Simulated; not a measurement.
# A computed series for Sn: alloy series

The reference is Sn (space group I4_1/amd, No. 141; a = 5.8862 Å, c = 3.1837 Å).

The other end (x = 1) is Cd (space group I4_1/amd, No. 141; a hypothetical phase, not in the database extracts checked): 24.55 Å³/atom, gap zero; real Cd is hcp at ambient conditions, so a negative mixing energy here does not show stability against separation into Sn and Cd.

Cd replaces a fraction x of Sn; each row is one arrangement (x, atoms in the cell, starting space group or random), fully relaxed. The cell at x = 0.625 changed its symmetry from Cm to Cmmm as it relaxed, so it is no longer a simple substitution on the Sn lattice. The cell at x = 0.5 kept Cm, but its shape and atoms also moved far from the Sn lattice.

Method: plane-wave PAW DFT at the r2SCAN level (unnamed code 500 eV), spin-orbit coupling left out.

Notes on the quantities. mixing energy: to 0.01 eV only: unlike meshes or grids; against the hypothetical Cd end above.

```json
[
 {"change": "base", "mixing energy": "–", "density": "7.15 g/cm³"},
 {"change": "x(Cd) = 0.25, 8 atoms, C2/m", "mixing energy": "0.00 eV/atom", "density": "7.33 g/cm³"},
 {"change": "x(Cd) = 0.5, 6 atoms, Cm", "mixing energy": "-0.01 eV/atom", "density": "7.23 g/cm³"},
 {"change": "x(Cd) = 0.625, 8 atoms, Cm", "mixing energy": "[?]", "density": "7.53 g/cm³"}
]
```

Problem. Some entries are withheld; estimate them.

Solution. 
- x(Cd) = 0.625, 8 atoms, Cm, mixing energy: -0.03 eV/atom

These are small ordered cells, not random alloys; other orderings at the same x differ. Whether these cells are dynamically stable was not tested.
